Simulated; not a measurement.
## Worked energetics: Si(100)-2x1:H with two OH

System: Si(100)-2x1:H with two OH, 5 layers in a 7.7 x 15.3 Å surface cell, sampled on 2x1x1. Method: PBE-D3(BJ) (plane waves to 420 eV, PAW). The slab states were run without spin polarisation. Saddle heights at 0 K without zero-point terms (NEB or saddle search) between ends relaxed from single starting guesses; a denser k-mesh leaves the barrier and reaction energy all but unchanged, while convergence with cell size was not shown. The program's default check of the saddle order raised no doubt, which doesn't prove first order.

The reaction: H2O attacks the fragment of TMG (twice exchanged) and alkane forms, starting from the surface left by an earlier step (the surface fragment of TMG exchanges a second ligand with a neighbouring O-H group), after CH4 has left.

The adsorption energy of H2O at the start, against the free H2O and the surface before it arrives, is -0.68 eV.

Total energies of the cell in eV (only differences have meaning):

```tsv
state	energy (eV)
start	-31605.322
top of the barrier	-31604.022
end	-31605.253
```

### Question
Work out the barrier, the reaction energy, the back barrier, whether reaction or desorption wins, the rate at 673 K and the temperature at which it reaches one per second, for an assumed prefactor of 1e13 per second.

### Answer
Barrier = -31604.022 - (-31605.322) = 1.30 eV. Reaction energy = -31605.253 - (-31605.322) = +0.07 eV. Back barrier = -31604.022 - (-31605.253) = 1.23 eV.
Against the free H2O and the slab the top lies at adsorption energy + barrier = -0.68 + 1.30 = +0.62 eV, above the separated reactants, so on energy alone an adsorbed molecule leaves more readily than it reacts.
With equal prefactors, reaction over desorption at 673 K = exp((0.68 - 1.30) / 0.0580) = about 10^-4.6; desorption usually has the larger prefactor, which lowers this ratio.
With an assumed prefactor of 1e13 per second, the rate at 673 K (kT = 0.0580 eV) is 1e13 x exp(-1.30 / 0.0580) = about 10^3.3 per second, and it reaches one per second at T = 1.30 / (8.617e-5 x ln 1e13) = about 500 K. This rate is for a molecule that stays adsorbed; most leave first. A hydrogen atom moves in this step, so zero-point energy and tunnelling, left out here, usually make it faster, above all at low temperature.

Here TMG is trimethylgallium.
